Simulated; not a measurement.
Several settings converged on InP (F-43m, 2 atoms in the cell)

```
CELL_PARAMETERS angstrom
      0.00000     2.92619     2.92619
      2.92619     0.00000     2.92619
      2.92619     2.92619     0.00000
ATOMIC_POSITIONS crystal
  In 0.00000 0.00000 0.00000
  P  0.25000 0.25000 0.25000
```

Base method: LDA (PW92), PAW files made with PBE (plane waves).

Base settings: basis.ecutwfc = 420 eV; kpoints.mp_grid.grid = 7 7 7; hamiltonian.xc = lda; hamiltonian.pseudopotentials = {kind: paw} (the program's default PAW files); scf.occupations.method = fermi_dirac; scf.occupations.width = 0.02 eV.

The count of work is k-points × plane waves × bands × iterations; it is no time. Core times come from one kind of shared machine, to one figure; runs under 30 s give none.

**Zone-centre phonons against the cutoff**

In this ladder: scf.occupations.method = fixed; scf.occupations.width = default; phonons.method = dfpt; phonons.dielectric = true; phonons.rigid_motions = translations.

The mesh stays at the base's, so the ladder's end is converged at best in this setting alone.

Frequencies are those of the unrelaxed cell, without the LO-TO term of polar crystals.

Only quantities that move along the ladder and can be compared are tabulated.

ε∞ and Born charges come from denser meshes that the program picks itself.

| basis.ecutwfc | highest zone-centre frequency (cm⁻¹) | largest Born charge (mean of the diagonal) (e) | mean ε∞ |
|---|---|---|---|
| 210 eV | 306.2 | 2.561 | 11.811 |
| 250 eV | 297.1 | 2.503 | 11.848 |
| 295 eV | 297.7 | 2.488 | 11.890 |
| 355 eV | 298.6 | 2.484 | 11.904 |
| 420 eV | 298.6 | 2.484 | 11.908 |
| 505 eV | 298.6 | 2.484 | 11.909 |
| 630 eV | 298.7 | 2.484 | 11.909 |

Coarsest basis.ecutwfc that holds the largest Born charge (mean of the diagonal) within 0.005 e of the last step, with all finer ones: 295 eV; the step before is off by 0.019 e.

Coarsest basis.ecutwfc that holds the mean ε∞ within 0.05 of the last step, with all finer ones: 295 eV; the step before is off by 0.061.

Coarsest basis.ecutwfc that holds the highest zone-centre frequency within 2 cm⁻¹ of the last step, with all finer ones: 250 eV; the step before is off by 7.6 cm⁻¹.

**The dielectric constant against the mesh**

In this ladder: scf.occupations.method = fixed; scf.occupations.width = default; dielectric = true; dielectric.field_mesh = kpoints.

Only quantities that move along the ladder and can be compared are tabulated.

| kpoints.mp_grid.grid | largest Born charge (mean of the diagonal) (e) | mean ε∞ | core time / last (rough) |
|---|---|---|---|
| 3 3 3 | 2.561 | 9.034 | – |
| 4 4 4 | 2.519 | 9.815 | – |
| 5 5 5 | 2.504 | 10.366 | – |
| 6 6 6 | 2.496 | 10.770 | – |
| 8 8 8 | 2.489 | 11.251 | – |
| 9 9 9 | 2.488 | 11.392 | – |
| 12 12 12 | 2.486 | 11.629 | 0.3 |
| 14 14 14 | 2.485 | 11.709 | 0.5 |
| 18 18 18 | 2.485 | 11.797 | 1 |

Coarsest kpoints.mp_grid.grid that holds the largest Born charge (mean of the diagonal) within 0.01 e of the last step, with all finer ones: 8 8 8; the step before is off by 0.012 e.

State of the mean ε∞ at the end of the ladder: still drifting one way, by 0.17  over the last two steps, so the last step is no safe reference.

The dielectric constant is not shown to be converged to 2 % within this ladder.

**The size of the supercell around a displaced atom**

On InP (F-43m, 4 atoms in the cell), and larger cells.

Steps: 2 x 1 x 1 supercell, one In atom moved by 0.02 angstrom along z; 2 x 2 x 1 supercell, one In atom moved by 0.02 angstrom along z; and so on, with the mesh thinned in proportion.

Only quantities that move along the ladder and can be compared are tabulated.

| atoms | largest change of a force by the displacement (eV/Å) | count of work / last | core time / last (rough) |
|---|---|---|---|
| 4 | 0.1723 | 0.052 | – |
| 8 | 0.1964 | 0.089 | – |
| 16 | 0.1798 | 0.17 | – |
| 24 | 0.1766 | 0.57 | 0.3 |
| 36 | 0.1780 | 0.69 | 0.4 |
| 54 | 0.1755 | 1.0 | 1 |

Smallest size that holds the largest change of a force by the displacement within 0.005 eV/Å: not settled: the last two steps still differ by 0.0025 eV/Å, over half the tolerance, so the ladder does not show it.

On the base run: the starting cell has typed, rounded lattice constants, without a prior relaxation at this level. Its lattice was rescaled by up to half a per cent.

Left out of this page: 1 run of the series stopped by limits of time or memory.

Keys are those of the program.
